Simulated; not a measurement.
## Effect of biaxial strain +2.50 %, plane normal [111], relaxed out of plane on BaTiO3

The reference is BaTiO$_{3}$ in the cubic perovskite structure (space group Pm-3m, No. 221; a = 4.019 Å). Axes: x, y, z lie along the cube axes.

The change: biaxial strain +2.50 %, plane normal [111], relaxed out of plane (Cartesian); in-plane vectors clamped, the third vector and the atoms free.

Method: PBE, PAW, 420 eV (scalar-relativistic without spin-orbit coupling). Γ-centred 8×8×8 mesh, Fermi–Dirac width 0.05 eV.

The space group changes from Pm-3m (No. 221) to R-3m (No. 166) and the shortest interatomic distance rises by 0.0257 Å (2.010 Å → 2.035 Å). The energy goes up by 17 meV/atom and the pressure (mean of the normal stresses, compression positive) goes from zero to -54.9 kbar. The band gap falls by 0.21 eV to 1.57 eV and the gap character is indirect, T → Γ. The smallest direct gap falls by 0.26 eV, from 1.90 eV to 1.64 eV and the electron mass amounts to 0.73 mₑ out of plane, 0.57 mₑ in plane (at Γ). The hole mass amounts to 2.2 mₑ out of plane, 1.0 mₑ in plane (at R) and the out-of-plane strain is -1.21 %. The ratio −ε⊥/ε∥ comes out as 0.48.

Effective masses come from finite differences of ±0.01 Å⁻¹. Stability against distortions was not tested. All final runs are without spin polarisation. Many cubic perovskites are stable only at high temperature; tilts and polar distortions were not tested. This is not the structure that BaTiO3 has at room temperature and ambient pressure. k-point labels follow each cell's own Brillouin zone.
